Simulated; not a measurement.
Consider a (110) superlattice of 5 layers of ZnS and 11 of ZnSe (both in the zinc blende type), in-plane lattice that of ZnSe; the cell holds Zn16S5Se11. Offsets are the edge of ZnSe less that of ZnS.

Methods: PBE (plane waves to 420 eV, PAW); HSE06 (plane waves to 420 eV, PAW). Geometries and values that name no level are of the first. Spin–orbit coupling is left out; PBE gaps are too small against experiment. Its k-point mesh 6×4×1, Fermi–Dirac width 0.01 eV. HSE06 ran on meshes of its own (5×4×5); its edges and gaps are taken over the mesh and over extra points off it, mostly where PBE has its edges.

**Question.** Predict its period, gap and band alignment.

**Answer.** 
- period: 31.62 Å
- in-plane lattice vector: 4.054 Å
- strain of bulk ZnS held on this lattice, in plane and along the normal: +5.32 %, then -3.03 %
- PBE gap of the superlattice over the mesh and listed points off it: 1.15 eV
- valence offset, ZnSe less ZnS (PBE): +0.28 eV
- conduction offset, ZnSe less ZnS (PBE): +0.06 eV
- valence offset, ZnSe less ZnS (HSE06 edges on the PBE line-up): +0.34 eV
- conduction offset, ZnSe less ZnS (HSE06 edges on the PBE line-up): +0.07 eV
